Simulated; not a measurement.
**A computed series for Yb: element substitutions**

The parent structure is Yb in the fcc (Cu type) structure (space group Fm-3m, No. 225; a = 5.068 Å).

Each row replaces one element on all its sites; cell and atoms are relaxed.

Level of theory: PBEsol, no SOC.

```tsv
change	density	shortest interatomic distance
base	8.83 g/cm³	3.584 Å
Yb → Ca	1.64 g/cm³	3.858 Å
Yb → Y	4.79 g/cm³	3.519 Å
Yb → Hf	13.74 g/cm³	3.124 Å
Yb → Tm	…	…
```

Complete the table.


- Yb → Tm, density: 8.88 g/cm³
- Yb → Tm, shortest interatomic distance: 3.548 Å

The magnetic state is the one reached from the starting moments; the real material's order can differ, and small cells can't hold many antiferromagnetic ones. 4f shells without U are poorly described. At this level Yb comes out far too dense: the real fcc metal, divalent with a full 4f shell, has a clearly larger cell, so the steps from Yb to the other elements are distorted too. The Tm run ended with a moment of about 1.0 μB per atom, whereas trivalent Tm (4f¹²) has two unpaired f electrons, so its density and distance belong to a doubtful f state. Whether these cells are dynamically stable was not tested. For Tm in this form, whether it has been made was not checked. The starting moment died away for the base, as a full 4f shell would have it. Spin-polarised in the final run: Tm; the other runs are not. This is not the structure that Y has at room temperature and ambient pressure. This is not the structure that Hf has at room temperature and ambient pressure. This is not the structure that Tm has at room temperature and ambient pressure.
